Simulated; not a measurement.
**How a calculation on a sheet of CdI₂ (3 atoms in the cell) responds to its settings**

```
CELL_PARAMETERS angstrom
      4.26968     0.00000     0.00000
     -2.13484     3.69765     0.00000
      0.00000     0.00000    17.44736
ATOMIC_POSITIONS crystal
  Cd 0.00000 0.00000 0.50000
  I  0.33333 0.66667 0.59879
  I  0.66667 0.33333 0.40121
```

Base run A: LDA (PW92), PAW files made with PBE run with an electronic-structure code, self-consistent single point.

Its settings: kpoints.mp_grid.grid = 6 6 1; hamiltonian.xc = lda; hamiltonian.pseudopotentials = {kind: paw} (the program's default PAW files); scf.occupations.method = cold; scf.occupations.width = 0.1 eV.

The starting cell was generated: these elements placed on a structure prototype, without a prior relaxation; it need not be a known phase or ordering of this composition. Its lattice was rescaled in the plane by a random factor within 2.5 % of one. Spin-orbit coupling is off.

ΔF is the free energy per atom less that of run A. 

Runs:
- B: scf.algorithm: default → direct_min
- C: scf.eigensolver.kind: default (the program chose band_cg) → davidson
- D: basis.precision: default → f64
- E: scf.self_checks: default → high

| run | ΔF (meV/atom) | largest force (eV/Å) | gap on the mesh (eV) | iterations |
|---|---|---|---|---|
| A | 0.00 | 0.409 | 2.310 | 7 |
| B | 0.00 | 0.409 | 2.310 | 10 |
| C | 0.00 | 0.409 | 2.310 | 8 |
| D | 0.00 | 0.409 | 2.310 | 7 |
| E | 0.00 | 0.409 | 2.310 | 7 |

Runs B, C, D, E reached the same state as A (within 1 meV/atom). The fewest iterations to that state were 7 (A, D, E); the most were 10.

Keys are those of the program.
